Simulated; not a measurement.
# 2 layers of ZnO-ML, started at antiparallel, no shift (facing O atop Zn and Zn atop O, held by symmetry; ZnO-ML a predicted or substrate-bound sheet, here free)

Values marked by level come from PBE+D3(BJ) (plane waves to 420 eV, PAW); PBE (plane waves to 420 eV, PAW); r2SCAN (plane waves to 500 eV, PAW); PBE+D3(BJ) with spin-orbit coupling (plane waves to 420 eV, PAW); HSE06 (plane waves to 420 eV, PAW). Geometries and values that name no level are of the first. Values not marked SOC have no spin–orbit coupling; PBE gaps are too small against experiment. Its k-point mesh 12×12×1, Fermi–Dirac width 0.01 eV. HSE06 ran on meshes of its own (9×9×1); its edges and gaps are taken over the mesh and over extra points off it, mostly where PBE has its edges. A dipole correction is on.

The gap between facing atomic planes is 2.37 Å and the step of the vacuum level across the stack (top less bottom) is 0.00 eV. The interaction energy of the frozen layers is -52.4 meV/Å². The bonding between the layers comes out as chemical, by the spacing and the binding; the sheets are no longer the free ones and the interaction energy without the D3 term at this geometry comes out as -26.0 meV/Å². The interaction energy at r2SCAN, without a dispersion term, at this geometry is -57.0 meV/Å². The r2SCAN gap over the mesh and listed points off it is 1.86 eV and the spacing and interaction energy when relaxed at plain PBE (a flat surface, so the spacing is loose) is 2.4 Å and -26.0 meV/Å². The PBE gap over the mesh and listed points off it comes out as 1.46 eV, direct and the valence and conduction edges under the vacuum level of the lower face is 5.26 and 3.81 eV. The HSE06 gap at the same geometry is 3.14 eV and the PBE+SOC gap at the same geometry comes out as 1.41 eV.

```xyz
4
Lattice="3.2711 0.0000 0.0000 -1.6356 2.8329 0.0000 0.0000 0.0000 21.3500" Properties=species:S:1:pos:R:3 pbc="T T T"
Zn     0.0000     1.8886     9.4901
O      1.6356     0.9443     9.4205
Zn     1.6356     0.9443    11.8599
O      0.0000     1.8886    11.9295
```
